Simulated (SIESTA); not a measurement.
# A self-consistent single point of NbC (Fm-3m, 2 atoms in the cell) with SIESTA

Level of theory: GGA PBE, numerical atomic orbitals DZP, PseudoDojo PBE standard norm-conserving potentials (rewritten from UPF to PSML) (SIESTA).

This input was run:

```
# files in the folder: Nb.psml C.psml (PseudoDojo PBE standard)
SystemName  NbC
SystemLabel siesta

NumberOfAtoms                2
NumberOfSpecies              2
%block ChemicalSpeciesLabel
  1 41 Nb
  2 6 C
%endblock ChemicalSpeciesLabel
LatticeConstant              1.0 Ang
%block LatticeVectors
     0.000000000    2.226320000    2.226320000
     2.226320000    0.000000000    2.226320000
     2.226320000    2.226320000    0.000000000
%endblock LatticeVectors
AtomicCoordinatesFormat      ScaledCartesian
%block AtomicCoordinatesAndAtomicSpecies
     0.000000000    0.000000000    0.000000000  1
     2.226320000    2.226320000    2.226320000  2
%endblock AtomicCoordinatesAndAtomicSpecies

XC.functional                GGA
XC.authors                   PBE
PAO.BasisSize                DZP
PAO.EnergyShift              0.01 Ry
MeshCutoff                   350 Ry
%block kgrid.MonkhorstPack
   10   0   0  0.0
    0  10   0  0.0
    0   0  10  0.0
%endblock kgrid.MonkhorstPack
OccupationFunction           MP
OccupationMPOrder            0
ElectronicTemperature        1160.45 K

MaxSCFIterations             150
SCF.Mixer.Method             Pulay
SCF.Mixer.Weight             0.2
SCF.Mixer.History            6
SCF.DM.Tolerance             1.0E-04
Diag.ParallelOverK           true
WriteForces                  true
```

Output, abridged:

```
reinit: Reading from file input.fdf

reinit: System Name: NbC
reinit: System Label: siesta

coor:   Atomic-coordinates input format  =     Cartesian coordinates
coor:                                          (in units of alat)

siesta: Atomic coordinates (Bohr) and species
siesta:      0.00000   0.00000   0.00000  1        1
siesta:      4.20714   4.20714   4.20714  2        2

siesta: System type = bulk

initatomlists: Number of atoms, orbitals, and projectors:      2    32    26

siesta: ******************** Simulation parameters ****************************
redata: Spin configuration                          = none
redata: Time-Reversal Symmetry                      = T
redata: Number of Atomic Species                    =        2
redata: Mesh Cutoff                                 =   350.0000 Ry
redata: Net charge of the system                    =     0.0000 |e|
redata: Min. number of SCF Iter                     =        0
redata: Max. number of SCF Iter                     =      150
redata: SCF convergence failure will abort job
redata: SCF mix quantity                            = Hamiltonian
redata: Mix DM or H after convergence               =   F
redata: Recompute H after scf cycle                 =   F
redata: Mix DM in first SCF step                    =   T
redata: No kicks to SCF
redata: DM Mixing Weight for Kicks                  =     0.5000
redata: Require Harris convergence for SCF          =   F
redata: Harris energy tolerance for SCF             =     0.000100 eV
redata: Require DM convergence for SCF              =   T
redata: DM tolerance for SCF                        =     0.000100
redata: Require EDM convergence for SCF             =   F
redata: EDM tolerance for SCF                       =     0.001000 eV
redata: Require H convergence for SCF               =   T
redata: Hamiltonian tolerance for SCF               =     0.001000 eV
redata: Require (free) Energy convergence for SCF   =   F
redata: (free) Energy tolerance for SCF             =     0.000100 eV
redata: Using DFT-D3 dispersion                     =   F
redata: Using Saved Data (generic)                  =   F
redata: Method of Calculation                       = Diagonalization
redata: Electronic Temperature                      =  1160.4500 K
redata: Number of TDED substeps                     =        3
redata: Dynamics option                             = Single-point calculation
redata: Save all siesta data in one NC              =   F
redata: ***********************************************************************

%block SCF.Mixers
  Pulay
%endblock SCF.Mixers

%block SCF.Mixer.Pulay
  # Mixing method
  method pulay
  variant stable

  # Mixing options
  weight 0.2000
  weight.linear 0.2000
  history 6
%endblock SCF.Mixer.Pulay

DM_history_depth set to one: no extrapolation allowed by default for geometry relaxation
Size of DM history Fstack: 1
Total number of electrons:    17.000000
Total ionic charge:    17.000000

* ProcessorY, Blocksize:    1  33

* Orbital distribution balance (max,min):    32    32

k-point displ. along   1 input, could be:     0.00    0.50
k-point displ. along   2 input, could be:     0.00    0.50
k-point displ. along   3 input, could be:     0.00    0.50
 Kpoints in:          600 . Kpoints trimmed:          560

siesta: k-grid: Number of k-points = 560
siesta: k-points from Monkhorst-Pack grid
siesta: k-cutoff (effective) =    15.742 Ang
siesta: k-point supercell and displacements
siesta: k-grid:    10     0     0      0.000
siesta: k-grid:     0    10     0      0.000
siesta: k-grid:     0     0    10      0.000

diag: Algorithm                                     = D&C
diag: Parallel over k                               =   F
diag: Use parallel 2D distribution                  =   F
diag: Parallel block-size                           = 33
diag: Parallel distribution                         =     1 x     1
diag: Used triangular part                          = Lower
diag: Absolute tolerance                            =  0.100E-15
diag: Orthogonalization factor                      =  0.100E-05
diag: Memory factor                                 =  1.0000

superc: Internal auxiliary supercell:     7 x     7 x     7  =     343
superc: Number of atoms, orbitals, and projectors:    686  10976   8918

                        Single-point calculation

superc: Internal auxiliary supercell:     7 x     7 x     7  =     343
superc: Number of atoms, orbitals, and projectors:    686  10976   8918

outcell: Unit cell vectors (Ang):
        0.000000    2.226320    2.226320
        2.226320    0.000000    2.226320
        2.226320    2.226320    0.000000

outcell: Cell vector modules (Ang)   :    3.148492    3.148492    3.148492
outcell: Cell angles (23,13,12) (deg):     60.0000     60.0000     60.0000
outcell: Cell volume (Ang**3)        :     22.0695
new_DM -- step:     1
Initializing Density Matrix...

Attempting to read DM from file... Failed...
DM filled with atomic data:

InitMesh: MESH = 30 x 30 x 30 = 27000
InitMesh: Mesh cutoff (required, used) =   350.000   376.384 Ry

stepf: Methfessel-Paxton step function
       Using Hermite-Gauss polynomials of order  0

        iscf     Eharris(eV)        E_KS(eV)     FreeEng(eV)     dDmax    Ef(eV) dHmax(eV)
   scf:    1    -1821.729698    -1849.269126    -1849.272419  0.546752 -2.660515 11.152862
   scf:    2    -1863.032495    -1857.559028    -1857.560867  0.209145 -2.991695  4.975089
   scf:    3    -1859.039410    -1858.816779    -1858.819676  0.154101 -3.308792  0.827396
   scf:    4    -1858.781847    -1858.828626    -1858.830249  0.063853 -3.531309  0.823552
   scf:    5    -1858.864985    -1858.848299    -1858.850189  0.012488 -3.551421  0.525371
   scf:    6    -1858.867853    -1858.861085    -1858.863603  0.019055 -3.602322  0.088301
   scf:    7    -1858.860896    -1858.861405    -1858.864151  0.005177 -3.606576  0.030955
   scf:    8    -1858.861311    -1858.861496    -1858.864112  0.002920 -3.604486  0.036112
   scf:    9    -1858.861509    -1858.861541    -1858.864226  0.001513 -3.605285  0.001390
   scf:   10    -1858.861535    -1858.861538    -1858.864227  0.000074 -3.605317  0.000301

SCF Convergence by DM+H criterion
max |DM_out - DM_in|         :     0.0000736478
max |H_out - H_in|      (eV) :     0.0003010120
SCF cycle converged after 10 iterations

Using DM_out to compute the final energy and forces

siesta: E_KS(eV) =            -1858.8615

siesta: E_KS - E_eggbox =     -1858.8615

siesta: Atomic forces (eV/Ang):
     1    0.000000    0.000000   -0.000000
     2    0.000000   -0.000000    0.000000
   Tot    0.000000    0.000000    0.000000
   Max    0.000000
   Res    0.000000    sqrt( Sum f_i^2 / 3N )
   Max    0.000000    constrained

Stress tensor Voigt[x,y,z,yz,xz,xy] (kbar):      -87.96      -87.96      -87.96       -0.04       -0.04       -0.04
(Free)E + p*V (eV/cell)    -1857.6527
Target enthalpy (eV/cell)    -1858.8642

siesta: Program's energy decomposition (eV):
siesta: Ebs     =      -415.366713
siesta: Eions   =      3140.596776
siesta: Ena     =       859.738718
siesta: Ekin    =       600.528548
siesta: Enl     =       206.908583
siesta: Eso     =         0.000000
siesta: Edftu   =         0.000000
siesta: DEna    =        26.495631
siesta: DUscf   =         1.976547
siesta: DUext   =         0.000000
siesta: Ex      =      -383.514512
siesta: Ec      =       -30.398277
siesta: Exc     =      -413.912789
siesta: Eharris =     -1858.861535
siesta: Etot    =     -1858.861538
siesta: FreeEng =     -1858.864227

siesta: Stress tensor (static) (eV/Ang**3):
siesta:    -0.054898   -0.000026   -0.000026
siesta:    -0.000026   -0.054898   -0.000026
siesta:    -0.000026   -0.000026   -0.054898

siesta: Cell volume =         22.069513 Ang**3

siesta: Pressure (static):
siesta:                Solid            Molecule  Units
siesta:           0.00059792          0.00059792  Ry/Bohr**3
siesta:           0.05489819          0.05489819  eV/Ang**3
siesta:          87.95659143         87.95659143  kBar
```

The run converged in 10 iterations.

The starting cell comes from a database of computed structures (which also holds hypothetical and non-ambient phases and stackings), without a prior relaxation at this level. Its lattice was rescaled by a random factor within 2.5 % of one. Spin polarisation is off. Values carry the incompleteness of an atom-centred basis. With a pressure of about 9 GPa the cell is away from its equilibrium volume at this level.

Cost on one core of a shared machine: roughly 30 s.
